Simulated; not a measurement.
Base system: KTaO3 in the cubic perovskite structure (space group Pm-3m, No. 221; a = 3.990 Å). Axes: x, y, z lie along the cube axes.

Computed with Kohn–Sham DFT with the r2SCAN functional, run with PAW and 500 eV plane waves, without spin-orbit coupling.

For the base:

| Property | Value |
|---|---|
| Band gap | 2.63 eV |
| Pressure | 0.01 GPa |

The change: a pure shear with ε_xz = ε_zx = -0.0310, atoms relaxed at fixed cell.

### Question
What does the calculation give for the energy relative to the base, band gap and pressure after the change?

### Answer
The energy increases by 16 meV/atom; the band gap decreases by 0.16 eV, from 2.63 eV to 2.47 eV; the pressure (mean of the normal stresses, compression positive) rises by 0.16 GPa, from 0.01 GPa to 0.17 GPa.

With Ta present, leaving out spin-orbit coupling can change the band edges. The cells carry an imposed strain or load. No phonon test of stability was made.
